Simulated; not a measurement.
AgCl (rock salt type) under epitaxial strain on (001)

In-plane vectors held, the normal and the atoms relaxed at PBE; strains carry about 0.1 % of mesh error. Materials are held in the type named, stable or not.

Levels used, each named beside its values: PBE (plane waves to 420 eV, PAW); r2SCAN (plane waves to 500 eV, PAW); PBE with spin-orbit coupling (plane waves to 420 eV, PAW); HSE06 (plane waves to 420 eV, PAW); HSE06 with spin-orbit coupling (plane waves to 420 eV, PAW). Geometries and values that name no level are of the first. Values not marked SOC have no spin–orbit coupling; PBE gaps are too small against experiment. HSE06 ran on meshes of its own (5×5×4, 5×5×3, 4×4×3); its edges and gaps are taken over the mesh and over extra points off it, mostly where PBE has its edges.

| in-plane lattice of | strain a1 (%) | strain a2 (%) | strain along the normal (%) | PBE gap (eV) | HSE06 gap (eV) | HSE06+SOC gap (eV) |
|---|---|---|---|---|---|---|
| KF | -3.42 | -3.42 | +5.58 | 0.68 | 2.14 | 2.13 |
| MgSe | -1.86 | -1.86 | +2.83 | 0.79 | 2.27 | 2.26 |
| LiBr | -1.81 | -1.81 | +2.76 | 0.79 | 2.28 | – |
| BaO | -0.68 | -0.68 | +0.97 | 0.87 | 2.37 | 2.35 |
| NaCl | +1.52 | +1.52 | -2.03 | 0.83 | 2.33 | – |
| CdSe | +2.21 | +2.21 | -2.85 | 0.81 | 2.29 | 2.27 |
| AgBr | +4.07 | +4.07 | -4.74 | 0.76 | 2.23 | – |
